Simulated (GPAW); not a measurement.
**Sensitivity of a calculation on BaNaH₆Ir (F-43m, 9 atoms in the cell) to its settings**

```
CELL_PARAMETERS angstrom
      0.00000     3.92255     3.92255
      3.92255     0.00000     3.92255
      3.92255     3.92255     0.00000
ATOMIC_POSITIONS crystal
  Na 0.25000 0.25000 0.25000
  Ba 0.75000 0.75000 0.75000
  H  0.78497 0.21503 0.21503
  H  0.78497 0.21503 0.78497
  H  0.21503 0.78497 0.78497
  H  0.21503 0.78497 0.21503
  H  0.78497 0.78497 0.21503
  H  0.21503 0.21503 0.78497
  Ir 0.00000 0.00000 0.00000
```

Base run A: PBEsol, GPAW PAW datasets PBEsol (made by gpaw-setup) run with GPAW 25.7.0, self-consistent single point.

Its settings: mode = pw; ecut = 800 eV; xc = PBEsol; kpts = 6 6 6; mesh shift (steps) = 0 0 0; occupations.name = fixed-uniform; nbands = -8; convergence.bands = -6; symmetry.symmorphic = false; symmetry.tolerance = 0.0005; maxiter = 120.

The starting cell comes from a database of computed structures (which also holds hypothetical and non-ambient phases and stackings), without a prior relaxation at this level. Spin-orbit coupling is off except in run F.

ΔF is the free energy per atom less that of run A. A dash stands where there is no value to compare (another energy zero or no entropy term, no result, no spin, no clean gap, or a mesh too coarse for one). Total energies depend on the potentials, the functional and any Hubbard or dispersion term, so they are compared only between runs that share all of them.

Runs:
- B: dispersion: default → d3bj [PBEsol-D3(BJ)]
- C: kpts: 6 6 6 → 7 7 7
- D: kpts_shift: 0 0 0 → 0.5 0.5 0.5
- E: convergence.energy: default → 0.0003 eV/electron; convergence.density: default → 0.0009 e/electron; convergence.eigenstates: default → 3e-08
- F: occupations.name: fixed-uniform → fermi-dirac; nbands: -8 → -30; convergence.bands: -6 → -2; occupations.width: default → 0 eV; spin_orbit: default → non-self-consistent (soc_eigenstates); potentials: then spin-orbit coupling non-self-consistently [PBEsol, then spin-orbit coupling non-self-consistently]
- G: convergence.density: default → 0.001 e/electron; convergence.energy: default → 0.005 eV/electron; convergence.eigenstates: default → 4e-06

| run | ΔF (meV/atom) | pressure (GPa) | largest force (eV/Å) | gap on the mesh (eV) | k-points |
|---|---|---|---|---|---|
| A | 0.00 | -2.13 | 0.154 | 3.095 | 16 |
| B | – | -3.74 | 0.151 | 3.095 | 16 |
| C | 0.00 | -2.12 | 0.153 | 3.181 | 20 |
| D | 0.00 | -2.13 | 0.154 | 3.179 | 28 |
| E | 0.00 | -2.13 | 0.154 | 3.095 | 16 |
| F | – | -2.13 | 0.153 | 2.760 | 16 |
| G | 0.00 | -2.07 | 0.150 | 3.094 | 16 |

Run F against A: The pressure stays at -2.13 GPa, the largest force hardly changes (0.154 to 0.153 eV/Å) and the gap on the mesh goes from 3.095 to 2.760 eV. Spin-orbit coupling enters only the band energies here: the pressure and forces come from the self-consistent run without it, so they don't show its effect.

Run B against A: The pressure goes from -2.13 to -3.74 GPa, the largest force moves little (0.154 to 0.151 eV/Å) and the gap on the mesh stays at 3.095 eV.
